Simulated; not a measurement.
A 32-atom cell of Cl on the Pd site in fcc Pd, charge 0, off equilibrium (a step of a relaxation). All values below come from PBE, PAW (plane waves to 420 eV). 6×6×6 shifted k-points, no spin polarisation. The relaxation began from host sites. No random moves were made, so the site's symmetry is held.

```
32
Lattice="7.887 0.000 0.000 0.000 7.887 0.000 0.000 0.000 7.887" Properties=species:S:1:pos:R:3 pbc="T T T"
Cl     0.000     0.000     0.000
Pd     0.000     1.972     1.972
Pd     1.972     0.000     1.972
Pd     1.972     1.972     0.000
Pd     0.000     0.000     3.944
Pd     0.000     1.972     5.915
Pd     1.972     0.000     5.915
Pd     1.972     1.972     3.944
Pd     0.000     3.944     0.000
Pd     0.000     5.915     1.972
Pd     1.972     3.944     1.972
Pd     1.972     5.915     0.000
Pd     0.000     3.944     3.944
Pd     0.000     5.915     5.915
Pd     1.972     3.944     5.915
Pd     1.972     5.915     3.944
Pd     3.944     0.000     0.000
Pd     3.944     1.972     1.972
Pd     5.915     0.000     1.972
Pd     5.915     1.972     0.000
Pd     3.944     0.000     3.944
Pd     3.944     1.972     5.915
Pd     5.915     0.000     5.915
Pd     5.915     1.972     3.944
Pd     3.944     3.944     0.000
Pd     3.944     5.915     1.972
Pd     5.915     3.944     1.972
Pd     5.915     5.915     0.000
Pd     3.944     3.944     3.944
Pd     3.944     5.915     5.915
Pd     5.915     3.944     5.915
Pd     5.915     5.915     3.944
```

Problem. Which atoms (counted from 1) feel the largest forces, and how much energy is released by the end of this relaxation?

Solution. 
| atom | Fx | Fy | Fz | size (eV/Å) |
|---|---|---|---|---|
| Pd2 | 0.00 | 0.17 | 0.17 | 0.24 |
| Pd3 | 0.17 | 0.00 | 0.17 | 0.24 |
| Pd4 | 0.17 | 0.17 | 0.00 | 0.24 |
| Pd6 | 0.00 | 0.17 | -0.17 | 0.24 |
| Pd7 | 0.17 | 0.00 | -0.17 | 0.24 |
| Pd14 | 0.00 | -0.17 | -0.17 | 0.24 |
| Pd12 | 0.17 | -0.17 | 0.00 | 0.24 |
| Pd10 | 0.00 | -0.17 | 0.17 | 0.24 |
| Pd28 | -0.17 | -0.17 | 0.00 | 0.24 |
| Pd23 | -0.17 | 0.00 | -0.17 | 0.24 |
| Pd19 | -0.17 | 0.00 | 0.17 | 0.24 |
| Pd20 | -0.17 | 0.17 | 0.00 | 0.24 |
Relaxation lowers the energy by 0.042 eV.
